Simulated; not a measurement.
Base system: SnO2 in the rutile structure (space group P4_2/mnm, No. 136).

```
SnO2
1.0
    4.82757     0.00000     0.00000
    0.00000     4.82757     0.00000
    0.00000     0.00000     3.23813
Sn O
2 4
Direct
  0.00000   0.00000   0.00000
  0.50000   0.50000   0.50000
  0.30658   0.30658   0.00000
  0.80658   0.19342   0.50000
  0.19342   0.80658   0.50000
  0.69342   0.69342   0.00000
```

Cartesian axes are those of the cell as printed.

All numbers come from PBE (PAW; 420 eV plane waves; spin-orbit coupling left out).

One thing is altered: uniaxial strain ε_xx = −2.40 %, all other strain components held at zero, atoms relaxed at fixed cell.

Question: How does this affect the energy relative to the base?

Answer: The energy grows by 4.9 meV/atom.

Question: What does the calculation give for the largest internal atomic displacement after the change?

Answer: The largest internal atomic displacement amounts to 0.030 Å.

Question: Estimate the effect on the stress.

Answer: The stress (xx, yy, zz, yz, xz, xy; compression positive) amounts to (5.26, 3.74, 3.25, 0.00, 0.00, 0.00) GPa.

Stability against distortions was not tested.
